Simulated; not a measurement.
Troubleshooting the program: a failed run on LiMg₅ (P1, 6 atoms in the cell). The aim is a self-consistent single point with DFT, PBEsol, plane waves, default PAW files made with PBE.

Cell that was meant: a = 5.9723 Å, b = 5.9723 Å, c = 7.4791 Å, α = 104.03°, β = 104.03°, γ = 30.60°.

Part of the input:

Input:
```yaml
kpoints:
  mp_grid:
    grid: [7, 7, 3]
    shift: [1, 1, 1]
hamiltonian:
  xc: pbesol
  pseudopotentials:
```

The program printed (abridged):

```
Error: invalid value for `kpoints.mp_grid.shift`: each number counts steps of the mesh from Γ, half a step is 0.5 and a whole step moves no point: type 0.5 for a flag of 1, and leave whole steps out of any other number: each must be finite and in (-1, 1); got [1, 1, 1]
```

From the messages shown, name the fault and mend the input.

The fault is a mesh shift typed as a flag of 1. The shift is counted in steps of the mesh here, so half a step is 0.5; the flag 1 belongs to another code's convention. To fix it, type 0.5 for half a step, or no shift. The program stopped before any SCF iteration.

An input that runs soundly differs in these lines (not the only fix; some lines may just follow from the change or write a value another way):
```diff
-    shift: [1, 1, 1]
```

With that input, the run converged in 6 iterations: free energy E − TS (on the zero of these files) -9763.4227 eV; Fermi level (on the code's own zero) 5.10 eV; pressure -0.06 GPa; largest force (vector length) 0.222 eV/Å (DFT, PBEsol, plane waves, default PAW files made with PBE).

On the sound input: the starting cell comes from a database of computed structures (which also holds hypothetical and non-ambient phases and stackings), without a prior relaxation at this level. Its atoms were displaced at random from the sites of space group no. 8. The program's pressure includes its estimate of the finite-basis (Pulay) stress.
